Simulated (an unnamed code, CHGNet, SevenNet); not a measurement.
## How the lattice parameter a of WO3 (P4/nmm, No. 129; high-temperature phase) moves with the method

No measured value is used here.

| level (code) | value (Å) |
|---|---|
| CHGNet 0.3.0 | 5.446 |
| SevenNet-0 | 5.447 |
| SevenNet-l3i5 | 5.446 |
| LDA (unnamed code) | 5.286 |
| PBEsol (unnamed code) | 5.315 |

Density-functional levels without +SOC have no spin–orbit coupling. The unnamed code's density-functional and Hartree–Fock values are scalar-relativistic unless marked +SOC, with PAW data made under PBE.

Machine-learned potentials (CHGNet 0.3.0, SevenNet-0, SevenNet-l3i5) are trained on DFT data: a solid inside that data is no test of them.

The unnamed code is a quantum-chemistry and plane-wave program.
